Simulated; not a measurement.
We consider MgO₂H₂ (P-3m1, No. 164), described by revPBE (PAW).

Input file:

Input:
```yaml
crystal:
  lattice:
    - [1.6340993833, -2.8303431564, 0.0]
    - [1.6340993833, 2.8303431564, 0.0]
    - [0.0, 0.0, 5.7541213917]
  atoms:
    - { symbol: Mg, position: [0.0, 0.0, 0.0] }
    - { symbol: H, position: [0.3333333333, 0.6666666667, 0.3532005979] }
    - { symbol: H, position: [0.6666666667, 0.3333333333, 0.6467994021] }
    - { symbol: O, position: [0.3333333333, 0.6666666667, 0.1834190193] }
    - { symbol: O, position: [0.6666666667, 0.3333333333, 0.8165809807] }
basis:
  ecutwfc: 520
  ecutrho_ratio: 4
  xc_grid: 2
kpoints:
  mp_grid: { grid: [12, 12, 8] }
hamiltonian:
  xc: revpbe
  dispersion: none
  pseudopotentials: { kind: paw }
scf:
  occupations: { method: fermi_dirac, width: 0.01 }
output:
  forces: true
  stress: true
  eigenvalues: true
relax:
  f_tol: 0.004
  escape_saddle: false
  max_steps: 80
  cell: { stress_tol: 0.02, fix: [volume] }
```

The run printed, among other lines:

```
Relaxation: its limit of steps is 80 (relax.max_steps)
Crystal: 5 atoms, lattice volume = 53.226 Å³
Basis set: ecut = 520 eV, 1401 PW (Γ), exchange–correlation on 50×50×90 points (8 copies of the dense FFT grid, shifted against one another)
Bands: 17, of which v1, the nominal top of the filled ones, is band 12 counted from 1 (11 counted from 0)
Symmetry: 12 space group operations
Space group: P-3m1 (ITA 164), of the structure as read, at distance tolerance 3.8e-5 Å
k-points: 131 of 1152
Functional: x = revpbe(κ = 1.245, μ = 0.2195149727645171), c = pbe(β = 0.06672455060314922)
SCF iter   1: F=—  HF=-3098.772954 eV  |F-HF|=—  |Δ(HF+E_count)|=         —  Δρ=4.24e-3  dr2=6.99e-3
SCF iter   2: F=—  HF=-3098.771461 eV  |F-HF|=—  |Δ(HF+E_count)|=   1.49e-3  Δρ=2.62e-3  dr2=1.52e-3
  ...
SCF 1 converged in 6 iterations: F = -3098.771016 eV  dr2 = 2.02e-8
Crystal: 5 atoms, lattice volume = 53.226 Å³
Initial density: handed on by an earlier stage of this run
SCF 2 converged in 6 iterations: F = -3098.786638 eV  dr2 = 5.44e-9
  ...
SCF 5 converged in 4 iterations: F = -3098.792788 eV  dr2 = 6.08e-9
Crystal: 5 atoms, lattice volume = 53.226 Å³
Basis set: ecut = 520 eV, 1395 PW (Γ), exchange–correlation on 48×48×90 points (8 copies of the dense FFT grid, shifted against one another)
SCF 6 converged in 7 iterations: F = -3098.792661 eV  dr2 = 2.43e-13
Crystal: 5 atoms, lattice volume = 53.226 Å³
SCF 7 converged in 4 iterations: F = -3098.792660 eV  dr2 = 1.13e-9
Crystal: 5 atoms, lattice volume = 53.226 Å³
SCF 8 converged in 6 iterations: F = -3098.792661 eV  dr2 = 6.98e-13
Crystal: 5 atoms, lattice volume = 53.226 Å³
SCF iter   4: F=—  HF=-3098.792661 eV  |F-HF|=—  |Δ(HF+E_count)|=  1.14e-11  Δρ=1.99e-7  dr2=9.75e-12
SCF iter   5: F=-3098.792661 eV  HF=-3098.792661 eV  |F-HF|=8.19e-12  |Δ(HF+E_count)|=  6.37e-12  Δρ=1.46e-7  dr2=4.51e-12
SCF 9 converged in 5 iterations: F = -3098.792661 eV  dr2 = 4.51e-12
SCF converged after 5 iterations
Free energy (F): -3098.792661 eV
Internal energy: -3098.792661 eV  (E = F + TS)
E sigma→0 (E₀):  -3098.792661 eV
Fermi energy:    3.061606 eV
--- Forces (eV/Å), atoms counted from 1 ---
  atom   1  Mg    -0.00000000    -0.00000000     0.00000000
  atom   2  H     -0.00000000    -0.00000000    -0.00094107
  atom   3  H      0.00000000     0.00000000     0.00094107
  atom   4  O     -0.00000000     0.00000000     0.00016223
  atom   5  O      0.00000000    -0.00000000    -0.00016223
--- Stress (GPa, compression-positive) ---
        0.013192       0.000000      -0.000000
        0.000000       0.013192      -0.000000
       -0.000000      -0.000000      -0.006320
  P = ⅓ Tr σ = 0.0067 GPa (0.067 kbar)
```

The PAW data were made under PBE.

Note: this is brucite, a layered hydroxide. The volume was held fixed, and the pressure left there is close to zero. The cell is over a tenth larger than the published one, mostly along c, since revPBE without a dispersion correction binds the layers too weakly.
